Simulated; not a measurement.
This input is the reference run, KBr in the rock salt structure (space group Fm-3m, No. 225), computed with Kohn–Sham DFT with the PBE functional, run with PAW and 420 eV plane waves, no spin-orbit coupling:

Input:
```yaml
crystal:
  lattice:
    - [0, 3.3527348296, 3.3527348296]
    - [3.3527348296, 0, 3.3527348296]
    - [3.3527348296, 3.3527348296, 0]
  atoms:
    - { symbol: K, position: [0, 0, 0] }
    - { symbol: Br, position: [0.5, 0.5, 0.5] }
basis: { ecutwfc: 420, ecutrho_ratio: 4, xc_grid: 2, fft_grid_basis: typed }
kpoints: { mp_grid: { grid: [9, 9, 9] } }
hamiltonian:
  xc: pbe
  dispersion: none
  pseudopotentials: { kind: paw }
scf: { occupations: { method: fermi_dirac, width: 0.05 }, convergence: { dr2_threshold: 0.0000000002 } }
output: { forces: true, stress: true }
checkpoint: { write: state.ck, write_every: 1000 }
```

Task: Write the input for this change: biaxial strain +1.50 %, plane normal [001], relaxed out of plane (Cartesian); in-plane vectors clamped, the third vector and the atoms free.

Result: 
Input:
```yaml
crystal:
  lattice:
    - [4.8126053131, 0, 0]
    - [0, 4.8126053131, 0]
    - [2.4063026565, -2.4063026565, 3.3275893184]
  atoms:
    - { symbol: K, position: [0, 0, 0] }
    - { symbol: Br, position: [0.5, 0.5, 0] }
basis: { ecutwfc: 420, ecutrho_ratio: 4, xc_grid: 2, fft_grid_basis: typed }
kpoints: { mp_grid: { grid: [9, 9, 9] } }
hamiltonian:
  xc: pbe
  dispersion: none
  pseudopotentials: { kind: paw }
scf: { occupations: { method: fermi_dirac, width: 0.05 } }
relax: { f_tol: 0.005, max_steps: 50, cell: { stress_tol: 0.01, fix: [a, b, gamma] } }
output: { forces: true, stress: true }
checkpoint: { write: state.ck, write_every: 1000 }
```
This is the input that was run; other choices of cell and start would serve too.

Whether these cells are dynamically stable was not tested.
